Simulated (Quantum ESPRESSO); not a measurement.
## Quantum ESPRESSO run on FeNi3 (Pm-3m, 4 atoms in the cell): self-consistent single point

Computed with PBE, PSlibrary PAW (PBE) pseudopotentials (plane waves; Quantum ESPRESSO).

Input:

```fortran
&CONTROL
 calculation = 'scf'
 prefix = 'pwscf'
 outdir = './work'
 pseudo_dir = './'
 tprnfor = .true.
 tstress = .true.
/
&SYSTEM
 ibrav = 1
 celldm(1) = 6.4818191890
 nat = 4
 ntyp = 2
 ecutwfc = 55
 ecutrho = 330
 occupations = 'smearing'
 smearing = 'cold'
 degauss = 0.0073499
 nspin = 2
 starting_magnetization(1) = 0.500
 starting_magnetization(2) = 0.200
/
&ELECTRONS
 conv_thr = 1.0d-10
 mixing_beta = 0.4
/
ATOMIC_SPECIES
Fe    55.8450  Fe.pbe-n-kjpaw_psl.1.0.0.UPF
Ni    58.6934  Ni.pbe-n-kjpaw_psl.1.0.0.UPF
ATOMIC_POSITIONS {crystal}
Fe    0.0000000000    0.0000000000    0.0000000000
Ni    0.0000000000    0.5000000000    0.5000000000
Ni    0.5000000000    0.0000000000    0.5000000000
Ni    0.5000000000    0.5000000000    0.0000000000
K_POINTS {automatic}
11 11 11  1 1 1
```

Log, with long lists cut:

```
     file Fe.pbe-n-kjpaw_psl.1.0.0.UPF: wavefunction(s)  4S 4P 3D renormalized
     file Ni.pbe-n-kjpaw_psl.1.0.0.UPF: wavefunction(s)  4S 3D renormalized
     G-vector sticks info
     --------------------
     sticks:   dense  smooth     PW     G-vecs:    dense   smooth      PW
     Sum        1101     749    225                27609    15155    2553

     bravais-lattice index     =            1
     lattice parameter (alat)  =       6.4818  a.u.
     unit-cell volume          =     272.3270 (a.u.)^3
     number of atoms/cell      =            4
     number of atomic types    =            2
     number of electrons       =        38.00
     number of Kohn-Sham states=           23
     kinetic-energy cutoff     =      55.0000  Ry
     charge density cutoff     =     330.0000  Ry
     scf convergence threshold =      1.0E-10
     mixing beta               =       0.4000
     number of iterations used =            8  plain     mixing
     Exchange-correlation= SLA  PW   PBX  PBC
                           (   1   4   3   4   0   0   0)

     crystal axes: (cart. coord. in units of alat)
               a(1) = (   1.000000   0.000000   0.000000 )
               a(2) = (   0.000000   1.000000   0.000000 )
               a(3) = (   0.000000   0.000000   1.000000 )

     reciprocal axes: (cart. coord. in units 2 pi/alat)
               b(1) = (  1.000000  0.000000  0.000000 )
               b(2) = (  0.000000  1.000000  0.000000 )
               b(3) = (  0.000000  0.000000  1.000000 )

     ./Fe.pbe-n-kjpaw_psl.1.0.0.UPF
     Pseudo is Projector augmented-wave + core cor, Zval =  8.0
     Shape of augmentation charge: PSQ
     Using radial grid of 1191 points,  6 beta functions with:
     Q(r) pseudized with 0 coefficients

     ./Ni.pbe-n-kjpaw_psl.1.0.0.UPF
     Pseudo is Projector augmented-wave + core cor, Zval = 10.0
     Shape of augmentation charge: PSQ
     Using radial grid of 1195 points,  6 beta functions with:
     Q(r) pseudized with 0 coefficients

     atomic species   valence    mass     pseudopotential
     Fe                8.00    55.84500     Fe( 1.00)
     Ni               10.00    58.69340     Ni( 1.00)

     Starting magnetic structure
     atomic species   magnetization
     Fe              0.500
     Ni              0.200

     48 Sym. Ops., with inversion, found

   Cartesian axes

     site n.     atom                  positions (alat units)
         1        Fe     tau(   1) = (   0.0000000   0.0000000   0.0000000  )
         2        Ni     tau(   2) = (   0.0000000   0.5000000   0.5000000  )
         3        Ni     tau(   3) = (   0.5000000   0.0000000   0.5000000  )
         4        Ni     tau(   4) = (   0.5000000   0.5000000   0.0000000  )

     number of k points=    56  Marzari-Vanderbilt smearing, width (Ry)=  0.0073
                       cart. coord. in units 2pi/alat
        k(    1) = (   0.0454545   0.0454545   0.0454545), wk =   0.0060105
        k(    2) = (   0.0454545   0.0454545   0.1363636), wk =   0.0180316
        k(    3) = (   0.0454545   0.0454545   0.2272727), wk =   0.0180316
   [... 53 lines left out ...]

     Dense  grid:    27609 G-vectors     FFT dimensions: (  40,  40,  40)

     Smooth grid:    15155 G-vectors     FFT dimensions: (  32,  32,  32)

     Initial potential from superposition of free atoms

     starting charge      37.9987, renormalised to      38.0000

     Self-consistent Calculation

     iteration #  1     ecut=    55.00 Ry     beta= 0.40
     Davidson diagonalization with overlap
     ethr =  1.00E-02,  avg # of iterations =  2.0

     total energy              =    -697.71910198 Ry
     estimated scf accuracy    <       2.08944970 Ry

     total magnetization       =     4.79 Bohr mag/cell
     absolute magnetization    =     4.82 Bohr mag/cell

     iteration #  2     ecut=    55.00 Ry     beta= 0.40
     Davidson diagonalization with overlap
     ethr =  5.50E-03,  avg # of iterations =  3.9

     total energy              =    -698.05827348 Ry
     estimated scf accuracy    <      20.66227688 Ry

     total magnetization       =     4.57 Bohr mag/cell
     absolute magnetization    =     4.57 Bohr mag/cell

     iteration #  3     ecut=    55.00 Ry     beta= 0.40
     Davidson diagonalization with overlap
     ethr =  5.50E-03,  avg # of iterations =  2.1

     total energy              =    -698.61754181 Ry
     estimated scf accuracy    <       1.23521911 Ry

     total magnetization       =     4.87 Bohr mag/cell
     absolute magnetization    =     4.94 Bohr mag/cell

   [... 13 blocks of this kind left out ...]

     iteration # 17     ecut=    55.00 Ry     beta= 0.40
     Davidson diagonalization with overlap
     ethr =  2.70E-12,  avg # of iterations =  5.4

     total energy              =    -698.88281185 Ry
     estimated scf accuracy    <          1.8E-09 Ry

     total magnetization       =     4.68 Bohr mag/cell
     absolute magnetization    =     5.11 Bohr mag/cell

     iteration # 18     ecut=    55.00 Ry     beta= 0.40
     Davidson diagonalization with overlap
     ethr =  2.70E-12,  avg # of iterations =  1.8

     Magnetic moment per site  (integrated on atomic sphere of radius R)
     atom   1 (R=0.292)  charge=  6.3875  magn=  2.7711
     atom   2 (R=0.292)  charge=  8.6946  magn=  0.6788
     atom   3 (R=0.292)  charge=  8.6946  magn=  0.6788
     atom   4 (R=0.292)  charge=  8.6946  magn=  0.6788

     End of self-consistent calculation

     Number of k-points >= 100: set verbosity='high' to print the bands.

     the Fermi energy is    15.4756 ev

!    total energy              =    -698.88281185 Ry
     estimated scf accuracy    <          4.5E-11 Ry
     smearing contrib. (-TS)   =      -0.00005015 Ry
     internal energy E=F+TS    =    -698.88276169 Ry

     The total energy is F=E-TS. E is the sum of the following terms:
     one-electron contribution =     -17.03657809 Ry
     hartree contribution      =      67.11498885 Ry
     xc contribution           =    -156.39242456 Ry
     ewald contribution        =    -256.39399806 Ry
     one-center paw contrib.   =    -336.17474982 Ry

     total magnetization       =     4.68 Bohr mag/cell
     absolute magnetization    =     5.11 Bohr mag/cell

     convergence has been achieved in  18 iterations

     Forces acting on atoms (cartesian axes, Ry/au):

     atom    1 type  1   force =     0.00000000    0.00000000    0.00000000
   [... zero for the other atoms too ...]

     Total force =     0.000000     Total SCF correction =     0.000000

          total   stress  (Ry/bohr**3)                   (kbar)     P=      250.27
   0.00170132   0.00000000   0.00000000          250.27        0.00        0.00
   0.00000000   0.00170132   0.00000000            0.00      250.27        0.00
   0.00000000   0.00000000   0.00170132            0.00        0.00      250.27

   JOB DONE.
```

The run converged in 18 iterations.

The starting cell comes from a database of computed structures (which also holds hypothetical and non-ambient phases and stackings), without a prior relaxation at this level. Its lattice was rescaled by a random factor within 2.5 % of one. The magnetic order is the one reached from the typed start; others were not searched systematically. With a pressure of about 25 GPa the cell is away from its equilibrium volume at this level.

Cost on one core of a shared machine: roughly 2 min.
